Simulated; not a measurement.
Input and output of a relaxation of cell and atoms for Cs2O (R-3m, 3 atoms in the cell).

Method: PBEsol, PAW files made with PBE (plane waves).

```
Cs2O
1.0
    2.09897     1.21184     6.69800
   -2.09897     1.21184     6.69800
    0.00000    -2.42368     6.69800
Cs O
2 1
Direct
  0.25788   0.25788   0.25788
  0.74212   0.74212   0.74212
  0.00000   0.00000   0.00000
```

Reference input (self-consistent single point, DFT, PBEsol, plane waves, PAW files made with PBE): basis.ecutwfc = 420 eV; kpoints.mp_grid.grid = 8 8 8; hamiltonian.xc = pbesol; hamiltonian.pseudopotentials = {kind: paw} (the program's default PAW files); scf.occupations.method = fixed. This run's input differs from it in these lines:

```diff
@@ -23,2 +23,4 @@
     method: fixed
+relax:
+  cell: {}
 output:
```

Log, with long lists cut:

```
   [... SCF lines of the steps left out ...]
relax step   1: F+E_penalty+E_count = -11733.32717209 eV  Δ(F+E_penalty+E_count) = +0.000e0 eV  max|allowed force component| = 2.137e-1 eV/Å  Δτ_max = 0.0000 Å  P = -0.953 GPa  Ω = 102.222 Å³  (10 SCF iters, dr2 threshold 1.00e-7 eV, accepted)
relax step   2: F+E_penalty+E_count = -11733.23131346 eV  Δ(F+E_penalty+E_count) = +9.586e-2 eV  max|allowed force component| = 7.096e-1 eV/Å  Δτ_max = 0.1938 Å  P = +2.231 GPa  Ω = 101.276 Å³  energy of the carried Pulay correction = +4.437e-4 eV  [...]
   [... lines left out ...]
relax step   7: F+E_penalty+E_count = -11733.34511892 eV  Δ(F+E_penalty+E_count) = +1.027e-4 eV  max|allowed force component| = 2.169e-4 eV/Å  Δτ_max = 0.0041 Å  P = +0.001 GPa  Ω = 100.895 Å³  energy of the carried Pulay correction = +6.237e-4 eV  [...]
relax step   8: F+E_penalty+E_count = -11733.34505340 eV  Δ(F+E_penalty+E_count) = +6.551e-5 eV  max|allowed force component| = 2.891e-4 eV/Å  Δτ_max = 0.0000 Å  P = -0.004 GPa  Ω = 100.895 Å³  stress off target by 3.16e-2 GPa  SCF on the basis [...]
basis re-selected at this cell: Δ(F+E_penalty+E_count) = +6.551e-5 eV, ΔP = -0.005 GPa vs the last step
the relaxation is at rest under the 12 symmetry operations that the run kept from its start: a minimum is not shown …
Free energy (F): -11733.345053 eV
Internal energy: -11733.345053 eV  (E = F + TS)
E sigma→0 (E₀):  -11733.345053 eV
Fermi energy:    5.959839 eV
--- Forces (eV/Å), atoms counted from 1 ---
  atom   1  Cs    -0.00000000     0.00000000     0.00028912
  atom   2  Cs     0.00000000    -0.00000000    -0.00028912
   [... lines left out ...]
  cell:  # Å, volume = 100.8951 Å³
   [... lines left out ...]
    - [-2.0574954001005894, 1.1878955231044919, 6.88020930388708]
    - [3.691779211666395e-18, -2.3757910462089837, 6.88020930388708]
  atoms:
    - { symbol: Cs, position: [0.2604072894123232, 0.2604072894123232, 0.2604072894123232] }
    - { symbol: Cs, position: [0.739592710587677, 0.739592710587677, 0.739592710587677] }
    - { symbol: O, position: [1.438840991465908e-20, 1.4388409914658814e-20, 1.4388409914658983e-20] }
```

The run converged. 

Summary of the result:
```
Item                                                                                                                     Value
------------------------------------------------  ----------------------------------------------------------------------------
Free energy E − TS (on the zero of these files)                                                                 -11733.3451 eV
Top of the valence band (on the code's own zero)                                                                       5.96 eV
Gap on the k-point mesh                                                                                                0.95 eV
Pressure                                                                                                              0.00 GPa
Final cell                                        a = 7.2789 Å, b = 7.2789 Å, c = 7.2789 Å, α = 32.84°, β = 32.84°, γ = 32.84°
Final volume per atom                                                                                                 33.63 Å³
Relaxation steps                                                                                                             8
```

The starting cell comes from a database of computed structures (which also holds hypothetical and non-ambient phases and stackings), without a prior relaxation at this level. The relaxation keeps the symmetry of its start, so its end need not be a minimum. The program's pressure includes its estimate of the finite-basis (Pulay) stress.

Cost on one core of a shared machine: roughly 40 s.

Keys are those of the program.
